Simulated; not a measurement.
A frame of ab initio MD of amorphous Si88 on germanium (001) on the last leg of its preparation, 875 fs into this leg, kinetic temperature 446 K, at a set volume with 36 of the 72 Ge atoms (the crystal's middle layers) held. The leg starts with fresh velocities and cools the thermostat from 832 to 300 K within 0.9 ps, so the frame isn't in equilibrium. It is a model cell: composition and starting density were chosen by hand.

```xyz
160
Lattice="12.2188 0.0000 0.0000 0.0000 12.2188 0.0000 0.0000 0.0000 24.5952" Properties=species:S:1:pos:R:3 pbc="T T T"
Ge     1.9825    11.8460     0.0112
Ge     1.8235     4.0517    24.5178
Ge     2.3148     7.7462     0.7618
Ge     6.2797    -0.1420     0.0968
Ge     6.0633     3.8341     0.2738
Ge     6.1862     7.9156     0.1764
Ge    10.1976    -0.0691     0.2589
Ge     9.8578     4.1668     0.0425
Ge    10.3370     7.9298     0.3843
Ge    12.2604    12.3375     1.6773
Ge    12.1131     4.0888     1.5302
Ge    12.2977     8.1058     1.8791
Ge     4.0001    -0.0305     1.5203
Ge     3.9149     4.0922     1.7047
Ge     4.3113     8.1175     1.8977
Ge     8.2254     0.0292     1.6319
Ge     7.9689     4.0776     1.7186
Ge     8.2298     8.1802     1.6557
Ge     0.0000     2.0360     3.1800
Ge     0.0000     6.1090     3.1800
Ge     0.0000    10.1820     3.1800
Ge     4.0730     2.0360     3.1800
Ge     4.0730     6.1090     3.1800
Ge     4.0730    10.1820     3.1800
Ge     8.1460     2.0360     3.1800
Ge     8.1460     6.1090     3.1800
Ge     8.1460    10.1820     3.1800
Ge     2.0360     2.0360     4.6200
Ge     2.0360     6.1090     4.6200
Ge     2.0360    10.1820     4.6200
Ge     6.1090     2.0360     4.6200
Ge     6.1090     6.1090     4.6200
Ge     6.1090    10.1820     4.6200
Ge    10.1820     2.0360     4.6200
Ge    10.1820     6.1090     4.6200
Ge    10.1820    10.1820     4.6200
Ge     2.0360     0.0000     6.0600
Ge     2.0360     4.0730     6.0600
Ge     2.0360     8.1460     6.0600
Ge     6.1090     0.0000     6.0600
Ge     6.1090     4.0730     6.0600
Ge     6.1090     8.1460     6.0600
Ge    10.1820     0.0000     6.0600
Ge    10.1820     4.0730     6.0600
Ge    10.1820     8.1460     6.0600
Ge     0.0000     0.0000     7.5000
Ge     0.0000     4.0730     7.5000
Ge     0.0000     8.1460     7.5000
Ge     4.0730     0.0000     7.5000
Ge     4.0730     4.0730     7.5000
Ge     4.0730     8.1460     7.5000
Ge     8.1460     0.0000     7.5000
Ge     8.1460     4.0730     7.5000
Ge     8.1460     8.1460     7.5000
Ge    12.1854     2.0643     8.9352
Ge    12.4501     6.0798     8.9437
Ge    12.1488    10.2241     8.9959
Ge     4.1121     1.9185     9.1014
Ge     4.2529     6.1443     9.0986
Ge     4.1657    10.2102     9.0057
Ge     8.2242     2.1520     8.9994
Ge     8.3435     6.0882     9.0162
Ge     8.2830    10.1169     8.8297
Ge     1.9384     2.0278    10.4694
Ge     2.2217     6.1237    10.6070
Ge     1.9091    10.0924    10.4293
Ge     6.2378     1.9510    10.6335
Ge     6.2935     6.3210    10.7465
Ge     6.4152    10.1682    10.5095
Ge    10.1864     2.0670    10.6910
Ge    10.4037     6.0715    10.3858
Ge    10.2134    10.1361    10.3984
Si     4.2596    10.1576    22.2909
Si    10.7087     4.2302    11.8466
Si     5.2436    12.4334    15.9238
Si     1.4726     0.5582    22.5258
Si     8.3528     5.9211    22.0738
Si     1.4342     8.1322    14.1613
Si     9.0264     5.2977    13.0841
Si    12.5358     3.8323    13.5386
Si     2.0699     3.5687    17.4585
Si     2.9727     8.9926    15.5897
Si     8.7943    11.6964    21.1533
Si     3.4907    -0.0037    21.2471
Si     9.6912     1.8334    17.4823
Si     7.4124     1.7555    18.1440
Si     6.0121     7.5294    19.6053
Si     6.3194    10.0104    23.4235
Si    12.3486    10.1525    16.8605
Si    10.7701     5.8234    17.6744
Si    10.2243     0.8777    22.5323
Si     1.4395     5.7147    14.9353
Si     3.8734     2.3181    18.2532
Si     8.7323     2.5809    22.8681
Si     1.1192     6.1507    20.4352
Si     4.6689     3.4067    20.0862
Si     2.1313    12.1293    11.6791
Si     5.3890     1.4250    21.2122
Si     1.8163     8.5938    17.5889
Si     6.1634     9.3636    13.9326
Si     3.7125     0.3208    13.3867
Si     6.0242     5.0687    18.9238
Si     1.9828     8.2706    19.8904
Si     6.4915     1.9036    23.3671
Si     3.8342     2.7295    13.5061
Si     9.1681     7.7684    13.0788
Si     0.9457    12.3044    13.8198
Si     0.9797     9.0373    21.8047
Si     2.1347     3.8216    12.1115
Si    12.0515    11.0111    21.8256
Si     2.4472     9.6103    23.8601
Si     0.7044     6.4902    16.9959
Si    11.0652     9.3583    18.5361
Si     9.9893    11.0347    14.0412
Si     5.4930    11.2862    18.1360
Si     7.2247    -0.0605    11.6794
Si     6.1046     2.9737    12.9422
Si     6.7130     6.1286    15.1779
Si    12.0002     1.8582    14.8106
Si     6.6127     5.2798    12.9010
Si     8.4831     9.2850    14.6552
Si     4.1636     5.9762    22.2966
Si    11.3898     1.3722    18.9335
Si     2.7516     4.4764    21.0536
Si    11.0254     8.1001    11.6411
Si     6.0477     8.9780    17.7918
Si     1.2417     2.9274    22.2264
Si     5.7448     2.4145    16.6743
Si     5.9391    11.6940    13.6273
Si    -0.0051     7.0145    22.4463
Si     9.3788     4.1777    17.0226
Si     9.1106     3.9737    20.8913
Si     7.9606     3.7532    18.8826
Si     8.2860     9.6332    22.0859
Si     6.8389     0.1777    19.7383
Si    10.2971     6.1238    23.3054
Si     1.3177     8.0976    11.8934
Si     2.1141     6.2271    23.6008
Si     8.1208     8.2350    16.9188
Si     7.3124     1.8675    14.6844
Si    11.3271     2.6576    21.1234
Si     5.3174     4.8794    16.5968
Si    12.1367    10.0113    14.5616
Si     0.5404     4.7369    18.6265
Si     9.5903    11.9497    11.8218
Si     3.3409    12.1530    18.8853
Si     9.5478     7.5343    18.7214
Si     8.2511     4.1583    14.9635
Si     4.1958     8.1243    20.9945
Si     9.7819     0.9884    15.1504
Si     2.7943    11.5099    15.2971
Si     3.2426     4.2118    15.4381
Si     8.2693     7.7782    20.5770
Si     0.5595     1.9700    16.9891
Si     1.6274    12.0992    17.3111
Si     6.8182     8.2935    11.9148
Si    10.3128    10.0611    23.5922
Si     5.1517     8.1391    15.7313
Si    10.8683    11.3972    19.8313
Si     6.3313     5.8198    23.5580
```

Computed with PBE, scalar-relativistic without spin-orbit coupling (plane waves to 420 eV, PAW). Sampling: the zone centre alone; Fermi-Dirac width 0.1 eV; no spin polarisation.

Q: What forces act on the atoms?

A: 
```tsv
atom	Fx	Fy	Fz
Ge1	-0.16	0.09	1.35
Ge2	-0.27	-0.23	0.20
Ge3	-1.31	0.57	-0.42
Ge4	-0.36	0.22	0.61
Ge5	-1.09	-0.09	-0.03
Ge6	0.30	0.70	0.43
Ge7	0.69	-0.20	-0.46
Ge8	0.41	-0.72	0.19
Ge9	0.11	0.68	-0.67
Ge10	0.15	-1.39	-0.33
Ge11	-0.45	-0.33	0.24
Ge12	0.38	0.26	-0.41
Ge13	0.82	0.05	0.17
Ge14	0.16	-0.56	-0.72
Ge15	0.88	0.09	-0.02
Ge16	-0.69	-0.10	0.81
Ge17	0.80	0.19	0.48
Ge18	-0.28	-0.42	0.33
Ge19	-0.01	0.97	-0.39
Ge20	-0.20	-0.89	0.18
Ge21	-0.05	0.71	-0.10
Ge22	-0.26	-0.18	-0.68
Ge23	0.17	-0.44	0.57
Ge24	0.13	0.60	-0.22
Ge25	0.12	-0.04	-0.34
Ge26	-0.16	0.29	-0.21
Ge27	0.23	0.26	-0.37
Ge28	0.19	-0.06	-0.03
Ge29	-0.01	-0.10	-0.04
Ge30	0.00	-0.06	-0.04
Ge31	0.10	-0.03	-0.03
Ge32	0.12	-0.22	0.04
Ge33	0.02	0.14	-0.04
Ge34	0.00	-0.11	-0.04
Ge35	0.05	-0.12	-0.04
Ge36	0.00	-0.01	-0.06
Ge37	-0.06	0.01	0.04
Ge38	-0.05	-0.08	0.03
Ge39	-0.09	0.13	0.08
Ge40	-0.01	-0.03	0.08
Ge41	-0.05	0.13	0.06
Ge42	-0.11	-0.14	0.06
Ge43	-0.02	0.05	-0.01
Ge44	0.05	0.09	-0.03
Ge45	-0.09	-0.12	-0.03
Ge46	-0.02	0.15	0.12
Ge47	0.10	0.20	-0.02
Ge48	0.18	0.04	0.34
Ge49	0.08	-0.04	0.28
Ge50	0.34	-0.38	0.98
Ge51	0.21	0.16	0.55
Ge52	0.28	0.41	0.31
Ge53	0.16	0.32	0.07
Ge54	0.29	-0.79	-0.24
Ge55	-0.23	-0.43	0.57
Ge56	-0.17	-0.02	0.00
Ge57	0.54	0.15	-0.93
Ge58	-0.18	0.66	-0.08
Ge59	-0.02	0.02	-0.02
Ge60	-0.15	-0.44	0.41
Ge61	-0.17	-0.66	0.60
Ge62	-1.00	0.26	0.17
Ge63	-0.36	0.43	0.53
Ge64	0.40	-0.28	-0.38
Ge65	-0.55	-0.43	0.32
Ge66	0.73	-0.36	0.14
Ge67	0.15	-0.13	-0.08
Ge68	-0.10	-0.50	-0.98
Ge69	-0.18	0.36	-0.81
Ge70	0.20	-0.31	-0.49
Ge71	1.10	0.68	-0.58
Ge72	-0.08	-0.61	0.04
Si73	-0.19	-0.61	0.10
Si74	-0.12	-0.66	0.76
Si75	-0.11	-0.66	-0.22
Si76	0.40	-0.29	-1.14
Si77	-0.11	0.25	-0.39
Si78	-0.56	-0.88	-0.04
Si79	-0.33	0.16	0.45
Si80	-0.42	1.14	0.00
Si81	0.94	-0.30	-0.73
Si82	0.61	0.91	0.17
Si83	0.16	0.15	-1.25
Si84	-0.33	-0.33	0.57
Si85	-0.71	-0.21	-1.14
Si86	-0.01	-1.18	-0.06
Si87	0.49	-0.49	0.12
Si88	0.06	-0.41	-0.19
Si89	0.88	0.65	0.45
Si90	0.86	0.05	0.07
Si91	-0.27	0.03	0.07
Si92	-0.62	0.01	-0.90
Si93	-0.06	-1.20	-0.15
Si94	-0.19	0.80	0.05
Si95	0.13	-0.32	0.06
Si96	-0.20	0.69	0.19
Si97	-0.48	0.62	0.43
Si98	0.25	0.49	0.56
Si99	-1.18	-0.40	-0.62
Si100	0.36	-0.46	0.69
Si101	0.24	-0.07	-0.50
Si102	-0.81	0.63	0.18
Si103	1.42	-0.57	0.31
Si104	-0.08	-0.09	-0.17
Si105	-0.60	0.74	0.28
Si106	-0.26	-0.77	-0.88
Si107	0.02	-1.49	-0.06
Si108	0.24	0.64	1.32
Si109	0.65	-0.10	-0.64
Si110	-0.40	0.57	0.80
Si111	-0.15	0.12	-1.60
Si112	0.09	0.44	0.22
Si113	-0.52	0.55	0.79
Si114	-0.03	0.27	0.37
Si115	-0.15	-0.12	-0.39
Si116	-0.80	-0.13	-0.16
Si117	0.04	0.07	-0.74
Si118	-0.18	0.37	0.35
Si119	-0.43	0.11	-0.68
Si120	0.24	-0.30	-0.27
Si121	-0.51	-0.01	0.95
Si122	-0.37	1.05	0.25
Si123	0.30	0.06	0.44
Si124	0.51	-0.37	0.33
Si125	-0.42	0.17	-0.26
Si126	0.06	-0.12	-0.66
Si127	0.42	0.38	0.51
Si128	-0.30	0.25	-0.12
Si129	-0.20	0.54	0.63
Si130	1.93	-1.08	-0.60
Si131	-0.25	-0.74	-0.17
Si132	0.37	-0.47	1.23
Si133	0.34	1.89	0.34
Si134	0.89	0.63	0.75
Si135	0.43	0.26	0.90
Si136	-0.62	0.34	1.06
Si137	-0.08	0.09	-1.50
Si138	-0.42	0.00	-0.38
Si139	0.04	0.12	-0.90
Si140	0.81	0.24	0.05
Si141	-0.69	0.07	-0.32
Si142	-0.32	-0.80	-0.31
Si143	0.07	0.93	-0.77
Si144	-0.86	1.01	0.86
Si145	0.28	0.66	0.15
Si146	0.67	0.47	-0.16
Si147	0.95	0.60	-1.11
Si148	0.22	0.09	0.62
Si149	-0.57	-0.59	0.04
Si150	-0.44	0.13	0.02
Si151	0.42	-0.28	0.68
Si152	0.30	0.30	0.36
Si153	-1.62	-0.17	1.13
Si154	-0.11	-1.19	0.78
Si155	-0.77	-0.51	-0.58
Si156	0.84	0.37	0.37
Si157	-0.27	-0.42	-0.68
Si158	0.67	0.05	-0.30
Si159	-0.65	-0.47	-0.11
Si160	-0.51	0.09	-1.00
```
(forces in eV/Å)
